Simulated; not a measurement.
For InSb (model structure, within 0.1 Å of Fm-3m, No. 225, 8 atoms in the cell), PBEsol (plane waves, PAW) gives:

| Property | Result |
|---|---|
| volume per atom | 27.49 Å³/atom |
| formation enthalpy | 0.003 eV/atom |

**Question.** What does PBE-D3(BJ) (PAW) give for the same quantities?

**Answer.** 
- equilibrium volume per atom: 27.76 Å³/atom (rises by 1.0 %)
- formation enthalpy: 0.011 eV/atom (rises by 0.008 eV/atom)

Changes are worked out from the printed values.

Unless a cell is named, each level is at its own relaxed cell (PBEsol 27.49, PBE-D3(BJ) 27.76 Å³/atom).

Levels without +SOC leave out spin–orbit coupling, which shifts energies and cells of such heavy elements.

The program's density-functional and Hartree–Fock values are scalar-relativistic unless marked +SOC, with PAW data made under PBE.

A model structure was made by putting elements into a prototype or built by hand; it is no filed structure, need not be a known phase, and can be a saddle point held by its symmetry.
